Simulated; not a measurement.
Consider SrTe in the rock salt structure (space group Fm-3m, No. 225; a = 6.6067 Å). Axes: x, y, z lie along the cube axes.

Level of theory: PBEsol, PAW, 420 eV (no SOC).

A first run, uniaxial strain ε_xx = −0.58 %, gives secant values C11 ≈ 90 GPa and C12 ≈ 10 GPa from its stress. A second run applies uniaxial stress, 3 GPa compression along z.

Task: What does linear elasticity predict for Young's modulus in the second run, and what does the run give?

Result: Linear elasticity: (C11 − C12)(C11 + 2 C12)/(C11 + C12) = 88 GPa. The run gives 100 GPa; any difference comes from nonlinear terms at these strains and numerical noise.

Stability under load was not tested beyond the relaxation.
